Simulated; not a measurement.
The reference is BAs in the zinc blende structure (space group F-43m, No. 216; a = 4.809 Å). Axes: x, y, z lie along the cube axes.

(Cell as relaxed with PBE.)

Levels (PAW, earlier PAW set): PBE (420 eV, without spin-orbit coupling); r2SCAN (500 eV, without spin-orbit coupling).

Each level relaxes its own structure.

```csv
base,PBE,r2SCAN
volume per atom,13.91 Å³,13.67 Å³
lattice parameter a,480.9 pm,478.3 pm
band gap,1.21 eV,1.38 eV
```

The change: uniaxial stress, 8 GPa compression along x, with the cell and atoms free to relax against it.

| quantity | PBE | r2SCAN |
|---|---|---|
| secant Young's modulus along x | 240 GPa | 260 GPa |
| shortest interatomic distance | 207.0 pm | 205.9 pm |

PBE's secant Young's modulus along x lies 23.0 GPa below r2SCAN's; PBE's shortest interatomic distance lies 1.1 pm above r2SCAN's (0.5 %). Neither level is exact; r2SCAN is the comparison here, not a measurement.

Load acts through the strain it causes; cell and atoms are relaxed under it. Beyond what the load breaks, stability against distortions was not tested.
